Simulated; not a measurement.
Base system: AlHO₂ (space group Cmc2_1, No. 36; a = 2.869 Å, b = 11.883 Å, c = 3.715 Å; layered, stacked along the long b axis).

The change: a hydrostatic pressure of 0.7 GPa.

Levels (PAW): PBEsol (420 eV, scalar-relativistic without spin-orbit coupling); HSE06 (420 eV, no spin-orbit coupling).

The geometry is relaxed with PBEsol.

PBEsol band gap: 5.45 eV

With HSE06 at the same geometry, the band gap increases by 1.922 eV to 7.38 eV.

Single points use the geometry relaxed with PBEsol. HSE06 gaps are upper bounds (no full band path). Load acts through the strain it causes; cell and atoms are relaxed under it. Whether these cells are dynamically stable was not tested. No dispersion term is included in the PBEsol runs.
